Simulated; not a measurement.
Base system: ZrO2 (space group Pca2_1, No. 29; a = 5.257 Å, b = 5.050 Å, c = 5.070 Å). Axes: x, y, z lie along a, b, c of the conventional cell.

Computed with PBEsol (plane waves to 420 eV, PAW, spin-orbit coupling left out).

Base values:

```
Quantity                               Value
---------------------  ---------------------
Valence-band top at Γ  0.00, -0.11, -0.25 eV
```

Modification: a pure shear with ε_xz = ε_zx = -0.0384, atoms relaxed at fixed cell.

What does the calculation give for the largest internal atomic displacement and valence-band top at Γ after the change?

The largest internal atomic displacement comes out as 0.069 Å; the valence-band top at Γ (three highest levels, from the VBM) becomes 0.00, -0.14, -0.30 eV (base: 0.00, -0.11, -0.25 eV).

The levels and masses belong to the bands next to the band gap. The cells carry an imposed strain or load. Whether these cells are dynamically stable was not tested. This is not the structure that ZrO2 has at room temperature and ambient pressure.

The program is a code for electronic structure.
